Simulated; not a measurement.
**NbSi₂ (P6₄22, No. 181)**

The numbers are results of PBE-D3(BJ) (PAW), not measurements.

Settings: plane-wave cutoff 520 eV, no spin polarisation, scalar-relativistic PAW data made under PBE.

Cell (relaxed at this level):

Space group P6₄22 (No. 181); a = 4.7501 Å, b = 4.7501 Å, c = 6.5475 Å, α = 90.00°, β = 90.00°, γ = 120.00°

| atom | site | symmetry | x | y | z |
|---|---|---|---|---|---|
| Nb | 3c | 222 | 0.5000 | 0.0000 | 0.0000 |
| Si | 6i | ..2 | 0.1594 | 0.3187 | 0.0000 |

For NbSi₂ (P6₄22, No. 181), the lattice constant a comes out as 4.750 Å and the lattice parameter c is 6.547 Å.

Static lattice: no zero-point or thermal effects.

The result took roughly 3 core-minutes.

The program is an electronic-structure code.
